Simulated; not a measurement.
Starting structure for a constructed model of the (110) surface of bcc Nb, a layer of Ti in place of the third plane (bottom of the slab: a bare face, its two planes held).

```
CELL_PARAMETERS angstrom
      2.86732     0.00000     0.00000
     -0.95577     2.70334     0.00000
      0.00000     0.00000    28.00000
ATOMIC_POSITIONS crystal
  Nb 0.50000 0.50000 0.29183
  Nb 0.00000 0.00000 0.37544
  Nb 0.50000 0.50000 0.45905
  Ti 0.00000 0.00000 0.54181
  Nb 0.50000 0.50000 0.62456
  Nb 0.00000 0.00000 0.70817
```

Method: PBE (plane waves to 420 eV, PAW).

Slab: 6 atoms, 11.7 Å thick at the start; k 14x14x1, smearing 0.1 eV, dipole-corrected; 2 atoms held, the rest relaxed; start symmetry kept, larger cells not searched; no spin, no spin-orbit, no U. Held atoms (counted from 1): 1, 2.

Q: Which atoms move most when this structure relaxes, how far, and what energy is gained?

A: the energy falls by 0.032 eV. In PBE it is, or lies within 0.01 eV a 1x1 cell of, the lowest of the 2 structures of its composition computed so far; larger cells were not tried. Moves over a fifth of the largest (Å, atoms counted from 1):

```csv
atom,Δx,Δy,Δz
Nb6,0.00,0.00,-0.18
Nb5,0.00,0.00,-0.06
Ti4,0.00,0.00,-0.04
```

Path of the relaxation:

| step | E − E_final (eV) | largest force component (eV/Å) |
|---|---|---|
| 1 | 0.032 | 0.465 |
| 2 | 0.023 | 0.466 |
| 3 | 0.000 | 0.014 |
| 4 | 0.000 | 0.013 |
